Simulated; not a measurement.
Cell and atoms of alpha cristobalite, Nb interstitial: The frame is taken from a snapshot of dynamics held at 1100 K (mean kinetic temperature of the stretch 1008 K), run with the CHGNet potential and a short-range wall. The name is that of the starting crystal, which the dynamics can distort; the cell is held at a set size, which can lie a per cent or two off the relaxed lattice, and any defect was built in by hand and is neutral. The stretch lasted under a few ps.

```xyz
49
Lattice="10.1160 0.0000 0.0000 0.0000 10.1160 0.0000 0.0000 0.0000 7.0638" Properties=species:S:1:pos:R:3 pbc="T T T"
Si     3.7810     1.3646     5.0962
Si     1.6169     3.6017     1.9237
Si     4.1278     4.0298     3.5071
Si     1.3722     1.2128     0.1699
O      2.3585     1.6757     5.9176
O      4.4210     2.5339     4.1618
O      2.5786     4.3022     3.0640
O      4.1849     5.3997     4.5810
O      1.5212     9.7500     0.7026
O      9.9952     1.8667     6.7273
O      1.7835     1.9812     1.5582
O      5.2025     4.2988     2.3063
Si     4.0841     6.7131     5.5485
Si     0.7589     8.7259     1.6626
Si     3.4701     9.0001     3.2961
Si     1.2895     6.0036     6.9291
O      2.5366     6.7031     6.1993
O      4.0738     8.0854     4.5215
O      1.9996     8.3689     2.8000
O      3.1381     0.3782     3.8399
O      1.4351     4.5314     0.5270
O      0.1699     5.9071     5.6591
O      0.3715     7.1891     1.0870
O      4.6482     8.9545     2.2900
Si     8.9834     1.3924     5.6420
Si     6.3719     3.5800     1.5099
Si     8.9382     3.5107     3.4231
Si     6.1099     0.9935     6.9066
O      7.4333     1.6940     6.0468
O      9.4072     2.2312     4.2729
O      7.5279     3.3782     2.6035
O      8.4491     4.6936     4.3350
O      6.6515     9.8826     0.6863
O      4.7871     0.5855     5.9765
O      5.7999     2.2074     0.8297
O      0.0736     3.8562     2.4776
Si     8.7229     6.1389     5.1357
Si     6.3487     8.8400     1.9772
Si     8.6871     9.0739     3.8098
Si     6.7279     6.3662     0.1146
O      7.9220     6.5709     6.3174
O      8.7147     7.4471     4.0402
O      7.1253     9.4868     3.3816
O      9.1445     9.9035     5.0961
O      6.8339     4.7823     0.4283
O      5.0901     6.6159     6.8031
O      6.9232     7.4800     1.4049
O      9.6472     9.3778     2.3678
Nb     1.0840     6.5451     3.6072
```

These are PBE, scalar-relativistic without spin-orbit coupling (plane waves to 420 eV, PAW) values and carry that method's errors. Sampling: a 2×2×3 Γ-centred mesh; Fermi-Dirac width 0.02 eV; collinear spin, started from a total moment of 1 μB (at the end a net moment of 4.2 μB).

What static pressure (without the ions' kinetic part) does the frame have on this sampling and cutoff?

-0.25 GPa

What forces act on the atoms?


| atom | Fx | Fy | Fz |
|---|---|---|---|
| Si1 | -4.64 | -0.57 | -3.37 |
| Si2 | -2.17 | 0.50 | -0.82 |
| Si3 | 0.85 | 2.14 | 1.87 |
| Si4 | 0.63 | 0.67 | -1.08 |
| O5 | 0.12 | -0.45 | 1.43 |
| O6 | -0.01 | 1.76 | 0.40 |
| O7 | -0.38 | -1.26 | -0.99 |
| O8 | 0.94 | -1.88 | -0.72 |
| O9 | -0.11 | 1.79 | -2.28 |
| O10 | 2.62 | -1.11 | 2.63 |
| O11 | 0.27 | 1.72 | 0.02 |
| O12 | -2.30 | 0.35 | 1.35 |
| Si13 | -2.00 | 0.69 | -2.41 |
| Si14 | 1.71 | -2.92 | 0.06 |
| Si15 | -1.52 | -0.24 | 2.81 |
| Si16 | -2.07 | 1.69 | 1.42 |
| O17 | 0.88 | 0.05 | 0.42 |
| O18 | 0.21 | -1.88 | 2.16 |
| O19 | 0.41 | 0.47 | -0.73 |
| O20 | 0.85 | 0.36 | 1.11 |
| O21 | 1.04 | -0.33 | 0.15 |
| O22 | 0.54 | -0.06 | 0.52 |
| O23 | 1.80 | -0.64 | -1.57 |
| O24 | 4.17 | -0.17 | -3.15 |
| Si25 | -1.83 | -1.00 | -3.50 |
| Si26 | 1.21 | 0.74 | -0.95 |
| Si27 | -0.35 | -0.94 | -1.21 |
| Si28 | 1.71 | 0.87 | -1.55 |
| O29 | -1.11 | -1.22 | 0.37 |
| O30 | -0.67 | -0.62 | 0.65 |
| O31 | 0.61 | -1.45 | -0.89 |
| O32 | -0.61 | 3.71 | 2.91 |
| O33 | -0.22 | -1.30 | 0.99 |
| O34 | 3.22 | -0.63 | 2.27 |
| O35 | -0.62 | 1.51 | 0.82 |
| O36 | 0.59 | -0.13 | -0.12 |
| Si37 | 4.49 | -1.66 | -6.52 |
| Si38 | -1.59 | 2.80 | 0.85 |
| Si39 | 0.11 | -0.35 | -2.33 |
| Si40 | -6.38 | -0.26 | 5.82 |
| O41 | 0.95 | 2.65 | 0.05 |
| O42 | -0.32 | -0.96 | 0.98 |
| O43 | -0.20 | -1.20 | -1.69 |
| O44 | 0.22 | 1.17 | 1.21 |
| O45 | -0.24 | -1.38 | 0.84 |
| O46 | 1.96 | 0.53 | -0.35 |
| O47 | -0.04 | -2.34 | -0.76 |
| O48 | -2.97 | 0.94 | 2.72 |
| Nb49 | 0.26 | -0.19 | 0.15 |
(forces in eV/Å)
